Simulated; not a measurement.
Take HgTe in the zinc blende structure (space group F-43m, No. 216; a = 6.510 Å) as the base.

The other end (x = 1) is HgSb in the zinc blende structure (space group F-43m, No. 216; a hypothetical phase, not in the database extracts checked): 32.75 Å³/atom, gap zero; this end may not be an ambient phase.

The values are results of PBEsol, scalar-relativistic without spin-orbit coupling, earlier PAW set, not measurements.

Now apply this change: Sb replaces 75.0 % of the Te, ordered in a cell of 8 atoms (starting symmetry P-43m) and fully relaxed.

Tabulated Pauling electronegativity and covalent radius: Te 2.10, 1.38 Å; Sb 2.05, 1.39 Å.

Starting cell:

```
CELL_PARAMETERS angstrom
     -6.42675     0.00000     0.00000
      0.00000    -6.42675     0.00000
      0.00000     0.00000     6.42675
ATOMIC_POSITIONS crystal
  Te 0.25000 0.25000 0.75000
  Sb 0.75000 0.25000 0.25000
  Sb 0.25000 0.75000 0.25000
  Sb 0.75000 0.75000 0.75000
  Hg 0.00000 0.00000 0.00000
  Hg 0.50000 0.00000 0.50000
  Hg 0.00000 0.50000 0.50000
  Hg 0.50000 0.50000 0.00000
```

Q: What happens to the mean first-shell distances?

A: The mean first-shell distances amounts to Te–Hg 2.813 Å (end compound 2.819 Å), Sb–Hg 2.773 Å (end compound 2.771 Å).

Q: How does this affect the deviation of the volume from the linear?

A: The deviation of the volume from the linear (Vegard-type) interpolation is 0.0 %.

These are small ordered cells, not random alloys; other orderings at the same x differ. Spin-orbit coupling, missing from the scalar runs, can matter with Hg and Te. Whether these cells are dynamically stable was not tested. The final runs are not spin-polarised. An odd electron count without spin: Hg4Sb3Te and HgSb. The zero or small gap of HgTe can change with the level of theory.
